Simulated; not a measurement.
## GeS₂ (model structure, started from the CdCl2 type, R-3m, No. 166, 3 atoms in the cell): properties by level of theory

| level (code) | equilibrium lattice constant a (Å) | lattice parameter c (Å) | formation enthalpy (eV/atom) |
|---|---|---|---|
| PBE | 3.446 | 21.333 | -0.204 |
| PBEsol | ? | ? | -0.268 |
| PBE-D3(BJ) | 3.413 | 17.689 | -0.272 |

Task: What belongs in the gaps?

Result: 
- PBEsol, equilibrium lattice constant a (Å): 3.397
- PBEsol, lattice parameter c (Å): 18.825

The program's density-functional and Hartree–Fock values are scalar-relativistic unless marked +SOC, with PAW data made under PBE.

Static lattice: no zero-point or thermal effects.

A model structure was made by putting elements into a prototype or built by hand; it is no filed structure, need not be a known phase, and can be a saddle point held by its symmetry.
